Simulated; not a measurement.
Tetragonal perovskite PbTiO₃ was calculated with LDA (PAW).

Numerical settings: plane-wave cutoff 520 eV, 8×8×8 k mesh, perturbation theory, force constants from a 4×4×4 q mesh, no spin polarisation, scalar-relativistic PAW data made under PBE.

Computed at the level's own relaxed cell. Harmonic vibrational thermodynamics at fixed volume:

```tsv
T (K)	S_vib (J/K per mol of atoms)	C_V (J/K per mol of atoms)	F_vib (eV/atom)
0	0.00	0.00	0.0567
100	[?]	[?]	[?]
200	[?]	[?]	[?]
300	[?]	[?]	[?]
500	[?]	[?]	[?]
600	[?]	[?]	[?]
700	[?]	[?]	[?]
```

Q: Fill in the missing entries.

A: 
- 100, S_vib (J/K per mol of atoms): 7.85
- 100, C_V (J/K per mol of atoms): 9.94
- 100, F_vib (eV/atom): 0.0534
- 200, S_vib (J/K per mol of atoms): 17.15
- 200, C_V (J/K per mol of atoms): 16.89
- 200, F_vib (eV/atom): 0.0403
- 300, S_vib (J/K per mol of atoms): 24.72
- 300, C_V (J/K per mol of atoms): 20.26
- 300, F_vib (eV/atom): 0.0185
- 500, S_vib (J/K per mol of atoms): 35.82
- 500, C_V (J/K per mol of atoms): 22.92
- 500, F_vib (eV/atom): -0.0450
- 600, S_vib (J/K per mol of atoms): 40.05
- 600, C_V (J/K per mol of atoms): 23.48
- 600, F_vib (eV/atom): -0.0844
- 700, S_vib (J/K per mol of atoms): 43.70
- 700, C_V (J/K per mol of atoms): 23.84
- 700, F_vib (eV/atom): -0.1278

The crystal is taken as a harmonic solid at every temperature: melting, phase changes and thermal expansion are not seen.

Note: the run warned that the k mesh is coarse for the response to a field.
